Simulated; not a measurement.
The parent structure is MoSi2 (space group I4/mmm, No. 139; a = 3.190 Å, c = 7.821 Å).

The other end (x = 1) is OsSi2 (space group I4/mmm, No. 139; a hypothetical phase, not in the database extracts checked): 13.25 Å³/atom, gap zero; this end may not be an ambient phase.

Level of theory: PBEsol (plane waves to 420 eV, PAW, no SOC).

For the base:

The volume per atom is 13.27 Å³ and the band gap comes out as zero.

It is then changed as follows: Os replaces 50.0 % of the Mo, ordered in a cell of 12 atoms (starting symmetry P2_1/m) and fully relaxed.

Starting cell:

```yaml
crystal:
  lattice:
    - [-3.18953, -3.18953, 0.00000]
    - [-1.59476, 1.59476, 3.90945]
    - [-4.78429, 4.78429, -3.90945]
  atoms:
    - { symbol: Mo, position: [0.00000, 0.00000, 0.00000] }
    - { symbol: Os, position: [0.00000, 0.50000, 0.50000] }
    - { symbol: Os, position: [0.50000, 0.75000, 0.75000] }
    - { symbol: Mo, position: [0.50000, 0.25000, 0.25000] }
    - { symbol: Si, position: [0.00000, 0.50263, 0.83246] }
    - { symbol: Si, position: [0.00000, 0.00263, 0.33246] }
    - { symbol: Si, position: [0.50000, 0.25263, 0.58246] }
    - { symbol: Si, position: [0.50000, 0.75263, 0.08246] }
    - { symbol: Si, position: [0.00000, 0.99737, 0.66754] }
    - { symbol: Si, position: [0.00000, 0.49737, 0.16754] }
    - { symbol: Si, position: [0.50000, 0.74737, 0.41754] }
    - { symbol: Si, position: [0.50000, 0.24737, 0.91754] }
```

Task: What happens to the mixing energy, volume per atom and band gap?

Result: The mixing energy is -0.11 eV/atom (to 0.01 eV only: unlike meshes or grids) (against an end that may be hypothetical); the volume per atom grows by 0.28 Å³ (13.27 Å³ → 13.55 Å³); the band gap is still zero.

Each cell is one ordered arrangement of few atoms, which overstates ordering effects compared with a random alloy. With Os present, leaving out spin-orbit coupling can change the band edges. The mixed cell sheared strongly and left the MoSi2 structure as it relaxed, while both ends were held in I4/mmm. Most of the mixing energy comes from this distortion, so it doesn't measure mixing on the parent's lattice. Stability against further distortions was not tested. The final runs are not spin-polarised. OsSi2 has a high density of states at the Fermi level and may be magnetic at this level. The zero or small gap of MoOsSi4 can change with the level of theory.

The program is a first-principles code.
